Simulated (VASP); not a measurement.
## SiC: energy against strain

SiC (zinc blende, F-43m, 10.499 Å³/atom at rest, cube axes along x, y and z) under an equal strain ε along x and y, with z held. PBE in VASP (plane waves, PAW), 600 eV, 12×12×12 Γ-centred mesh, Gaussian smearing 0.05 eV; ions are relaxed within the symmetry of each cell.

Here s stands for strain and y for E less E0.

| strain (%) | E less E0 (meV/atom) |
|---|---|
| -3.00 | ? |
| -1.50 | 7.80 |
| -1.00 | 3.44 |
| -0.50 | 0.86 |
| 0.00 | 0.00 |
| 0.50 | 0.82 |
| 1.00 | 3.26 |
| 1.50 | 7.27 |

Task: Fit y against s with a parabola, and predict the withheld value at s = -3.00.

Result: Least squares gives y = 0.002 - 0.1421·s + 3.3481·s². Residuals (row less fit): 0.052, -0.052, -0.050, -0.002, 0.052, 0.052, -0.052; standard error 0.063 (degrees of freedom: 4). Twice the quadratic coefficient over the volume, 2 × 3.3481 meV × 10⁴ × 0.1602 / 10.499 Å³, is the elastic constants 2(C11 + C12) = 1022 ± 8 GPa. At the withheld row, y = 0.002 - 0.1421 × (-3.0) + 3.3481 × (-3.0)² = 30.561 meV/atom. The calculation gives 32.08 meV/atom, 1.519 meV/atom above the prediction (4.7 % of the range of y in the table). The row lies outside the fitted rows, so this is an extrapolation. From the scatter of the fitted rows alone, a prediction at this place has a standard error of 0.242 meV/atom, so the miss is 6.3 times that.

One order more, fitted to all 13 runs of the series, follows each within 0.01, so the miss is the next term of a smooth law. Rows are the converged runs of the series near zero and its far end; series whose fitted rows scatter by over a few per cent of the range, as at a crossing or softening among them, aren't shown in this form. Most that stay on the fit to the last digits aren't either.
